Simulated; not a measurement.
Take BaTiO₃ in the cubic perovskite structure (space group Pm-3m, No. 221; a = 4.0192 Å) as the base. Axes: x, y, z lie along the cube axes.

The values are results of Kohn–Sham DFT with the PBE functional, run with PAW and 420 eV plane waves, no spin-orbit coupling, not measurements.

Perturbation: compressive biaxial strain of 1.50 % in the plane normal to [111], as in epitaxy on a mismatched substrate; the out-of-plane cell vector and the atoms relax.

Task: How does this affect the energy relative to the base?

Result: The energy goes up by 6.8 meV/atom.

Task: Estimate the effect on the ratio −ε⊥/ε∥.

Result: The ratio −ε⊥/ε∥ comes out as 0.54.

No phonon test of stability was made. All final runs are without spin polarisation. Many cubic perovskites are stable only at high temperature; tilts and polar distortions were not tested. This is not the structure that BaTiO3 has at room temperature and ambient pressure.
